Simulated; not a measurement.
## MgSe (P6₃mc, No. 186, 4 atoms in the cell; start mp-1018040; a measured phase of this formula has another space group)

The numbers are results of HSE06 (plane waves, PAW), not measurements.

Settings: plane-wave cutoff 460 eV, 9×9×4 k mesh (along the axes of the cell as run), Fermi–Dirac smearing 0.01 eV, scalar-relativistic PAW data made under PBE.

Cell (relaxed with PBEsol):

Space group P6₃mc (No. 186); a = b = 4.219 Å, c = 6.785 Å, α = β = 90.00°, γ = 120.00°

```json
[
 {"atom": "Mg", "site": "2b", "symmetry": "3m.", "x": "0.6667", "y": "0.3333", "z": "0.4977"},
 {"atom": "Se", "site": "2b", "symmetry": "3m.", "x": "0.3333", "y": "0.6667", "z": "0.3773"}
]
```

```
Property                       Result
--------  ---------------------------
band gap  3.65 eV (on the SCF k mesh)
```

Note: cell and atoms aren't relaxed at this level (pressure 0.4 GPa).

Spin–orbit coupling is not included.

Cost on a shared machine: roughly 3 core-minutes.

A start named mp-… is a Materials Project structure, which need not be a measured phase.
